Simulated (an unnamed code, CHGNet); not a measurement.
## How the equilibrium volume per atom of TaN (P-6m2, No. 187; start mp-1459; another space group than a measured phase of this formula) moves with the method

No measured value is used here.

```csv
level (code),value (Å³/atom)
CHGNet 0.3.0 (CHGNet),10.92
LDA (unnamed code),10.43
PBE (unnamed code),10.92
PBE-D4 (unnamed code),[?]
r²SCAN-D4 (unnamed code),10.72
```

**Question.** What belongs in the gaps?

**Answer.** 
- PBE-D4 (unnamed code), value (Å³/atom): 10.77

Density-functional levels without +SOC have no spin–orbit coupling. CHGNet 0.3.0, LDA, PBE, PBE-D4, r²SCAN-D4: the relaxation could not lower the start's symmetry, so the cell can be a saddle point above a distorted one. The unnamed code's density-functional and Hartree–Fock values are scalar-relativistic unless marked +SOC, with PAW data made under PBE.

Machine-learned potentials (CHGNet 0.3.0) are trained on DFT data, which may include these solids.

A start named mp-… is a Materials Project structure, which can be a computed phase never made.
